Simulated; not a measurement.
```xyz
2
Lattice="0.0192 2.2484 2.2484 2.2484 0.0192 2.2484 2.2484 2.2484 0.0192" Properties=species:S:1:pos:R:3 pbc="T T T"
Ga     0.0030     0.0030     0.0030
N      1.1260     1.1260     1.1260
```

All values below come from PBE with spin-orbit coupling, rigid bands (plane waves, PAW). Condition of this run: biaxial stress in (111) of 4 GPa (compression positive) (the target of the relaxation). How the cell was made: cell and atoms relaxed with PBEsol, then loaded as said.

Task: Predict the electron conductivity mass (n e² τ/σ) at 300 K, from the conductivity averaged over directions.

Result: 0.177 mₑ.

Task: What conductivity effective mass do dilute holes have at 300 K, again from the conductivity averaged over directions?

Result: 0.90 mₑ. This average hides a strong anisotropy: under this load the holes are much heavier along [111] than in the (111) plane.

Task: And the band gap?

Result: 1.80 eV at this level; semilocal functionals usually fall short of the measured gap.

Rigid bands, one relaxation time for all states, no polarons. Geometry: cell and atoms relaxed with PBEsol.

This is zincblende GaN, lowered to space group R3m by the load. It is not the form stable at room temperature and pressure; it is a metastable, high-pressure, high- or low-temperature or hypothetical form.
